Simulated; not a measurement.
```
CELL_PARAMETERS angstrom
      7.52646     0.00000     0.00000
     -3.76323     6.51810     0.00000
      0.00000     0.00000    29.53000
ATOMIC_POSITIONS crystal
  B  0.11105 0.22209 0.31131
  B  0.11025 0.55513 0.31075
  B  0.11105 0.88895 0.31131
  B  0.44120 0.22060 0.32476
  B  0.44487 0.55513 0.31075
  B  0.44487 0.88975 0.31075
  B  0.77940 0.22060 0.32476
  B  0.77940 0.55880 0.32476
  B  0.77791 0.88895 0.31131
  N  0.21929 0.10965 0.31377
  N  0.22256 0.44513 0.31045
  N  0.22256 0.77744 0.31045
  N  0.55406 0.10812 0.31925
  N  0.55406 0.44594 0.31925
  N  0.55487 0.77744 0.31045
  N  0.89035 0.10965 0.31377
  N  0.89188 0.44594 0.31925
  N  0.89035 0.78071 0.31377
  Y  0.51118 0.48882 0.40227
  Y  0.51118 0.02236 0.40227
  Y  0.97764 0.48882 0.40227
  Y  0.00000 0.00000 0.39308
  Y  0.66667 0.33333 0.49793
  Y  0.67364 0.83682 0.49445
  Y  0.16318 0.32636 0.49445
  Y  0.16318 0.83682 0.49445
  Y  0.50000 0.50000 0.58886
  Y  0.50000 0.00000 0.58886
  Y  0.00000 0.50000 0.58886
  Y  0.00000 0.00000 0.58849
  Y  0.66667 0.33333 0.68018
  Y  0.66667 0.83333 0.67951
  Y  0.16667 0.33333 0.67951
  Y  0.16667 0.83333 0.67951
```

Computed with PBE+D3(BJ) (plane waves to 420 eV, PAW). Scalar-relativistic, without spin–orbit coupling. Its k-point mesh 5×5×1, Fermi–Dirac width 0.05 eV. A dipole correction is on.

Task: Name the layers and their stacking, and give its binding and band alignment.

Result: Y-slab (2×2) on hBN (3×3), started at parallel, shifted by (2/3,1/3) (with B/N of the lower layer towards Y of the upper; layers strained to one cell); the local minimum reached from a spacing of 2.0 Å, and another start can end elsewhere.
- step of the vacuum level across the stack (top less bottom) = +0.32 eV
- in-plane strain of Y-slab against the same thin slab relaxed alone = +6.2 %
- interaction energy of the frozen layers = -58.7 meV/Å²
- interaction energy without the D3 term at this geometry = -31.5 meV/Å²
- work functions of the lower and upper faces = 2.87 and 3.19 eV
- estimate of the barrier from a rigid shift of the sheet's edges = withheld, since binding this strong or this close can mix the sheet's bands with the metal's
- work function of the free Y-slab face = 3.20 eV
- electron barrier by the Schottky–Mott rule, from the layers frozen as in the stack = 1.85 eV
